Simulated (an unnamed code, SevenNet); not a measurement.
**C axis length of WO3 (P6/mmm, No. 191, 12 atoms in the cell; start COD 1004057; the formula has other measured phases) at several levels of theory**

No measured value is used here.

```csv
level (code),value (Å)
SevenNet-0,3.861
SevenNet-l3i5,3.861
LDA (unnamed code),[?]
PBEsol (unnamed code),3.800
```

### Question
Some entries are withheld; supply them.

### Answer

- LDA (unnamed code), value (Å): 3.777

Density-functional levels without +SOC have no spin–orbit coupling. At all four levels the cell keeps the start's P6/mmm symmetry, with W centred between its O neighbours along c, so it can be a saddle point above a distorted one. The unnamed code's density-functional and Hartree–Fock values are scalar-relativistic unless marked +SOC, with PAW data made under PBE.

Machine-learned potentials (SevenNet-0, SevenNet-l3i5) are trained on DFT data: a solid inside that data is no test of them.
